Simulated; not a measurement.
## CdGeAs2 under a change: uniaxial strain ε_yy = −5.50 %

Consider CdGeAs2 in the chalcopyrite structure (space group I-42d, No. 122; a = 6.0473 Å, c = 11.4897 Å). Axes: x, y, z lie along a, b, c of the conventional cell.

It is then changed as follows: uniaxial strain ε_yy = −5.50 %, all other strain components held at zero; the atoms relax in the strained cell.

Method: PBE (PAW, spin-orbit coupling left out). Γ-centred 8×8×8 mesh, Fermi–Dirac width 0.05 eV.

The volume per atom shrinks by 1.44 Å³ to 24.82 Å³ and the space group changes from I-42d (No. 122) to I2_12_12_1 (No. 24). The shortest interatomic distance decreases by 4.6 pm (248.4 pm → 243.8 pm) and the energy goes up by 21 meV/atom. The band gap falls by 0.06 eV to 0.06 eV (uncertain: the Fermi level lies in a band; both cells) and the largest internal atomic displacement is 0.035 Å. The stress (xx, yy, zz, yz, xz, xy; compression positive) is (2.71, 4.68, 2.76, 0.00, 0.00, 0.00) GPa.

Stability against distortions was not tested. The zero or small gap of CdGeAs2 can change with the level of theory.
